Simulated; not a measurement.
```
CELL_PARAMETERS angstrom
      2.56304     0.00000     0.00000
      0.00000     5.12608     0.00000
      0.00000     0.00000    21.59767
ATOMIC_POSITIONS crystal
  N  0.50000 0.00000 0.99968
  C  0.50000 0.50000 0.99937
  C  0.50000 0.25199 0.04063
  C  0.50000 0.74801 0.04063
  C  0.00000 0.24695 0.08158
  C  0.00000 0.75305 0.08158
  C  0.00000 0.00000 0.12323
  C  0.00000 0.50000 0.12242
  C  0.50000 0.00000 0.16430
  C  0.50000 0.50000 0.16376
  C  0.50000 0.25039 0.20523
  C  0.50000 0.74961 0.20523
  C  0.00000 0.25046 0.24643
  C  0.00000 0.74954 0.24643
  C  0.00000 0.00000 0.28743
  C  0.00000 0.50000 0.28782
  C  0.50000 0.00000 0.32856
  C  0.50000 0.50000 0.32909
  C  0.50000 0.24834 0.37003
  C  0.50000 0.75166 0.37003
  C  0.00000 0.25067 0.41128
  C  0.00000 0.74933 0.41128
  C  0.00000 0.00000 0.45194
  C  0.00000 0.50000 0.45249
  N  0.50000 0.00000 0.49376
  C  0.50000 0.50000 0.49270
  B  0.50000 0.25442 0.53693
  B  0.50000 0.74558 0.53693
  N  0.00000 0.24690 0.57864
  N  0.00000 0.75310 0.57864
  B  0.00000 0.00000 0.62094
  B  0.00000 0.50000 0.62024
  N  0.50000 0.00000 0.66286
  N  0.50000 0.50000 0.66222
  B  0.50000 0.25031 0.70451
  B  0.50000 0.74969 0.70451
  N  0.00000 0.25063 0.74646
  N  0.00000 0.74937 0.74646
  B  0.00000 0.00000 0.78819
  B  0.00000 0.50000 0.78864
  N  0.50000 0.00000 0.82998
  N  0.50000 0.50000 0.83077
  B  0.50000 0.24847 0.87233
  B  0.50000 0.75153 0.87233
  N  0.00000 0.24719 0.91426
  N  0.00000 0.75281 0.91426
  B  0.00000 0.00000 0.95530
  B  0.00000 0.50000 0.95672
```

These are PBE (plane waves to 420 eV, PAW) values and carry that method's errors. No spin–orbit coupling; PBE gaps are too small against experiment. Its k-point mesh 9×5×1, Fermi–Dirac width 0.01 eV.

Task: This cell holds two materials in layers. Name them, and give its gap.

Result: A (001) superlattice of 6 double layers of C and 6 of BN (both in the zinc blende type), in-plane lattice that of BN; at each interface one plane holds the two anions half and half, in a 1x2 pattern; the cell holds N12C24B12.
- PBE gap of the superlattice over the mesh and listed points off it = 2.18 eV
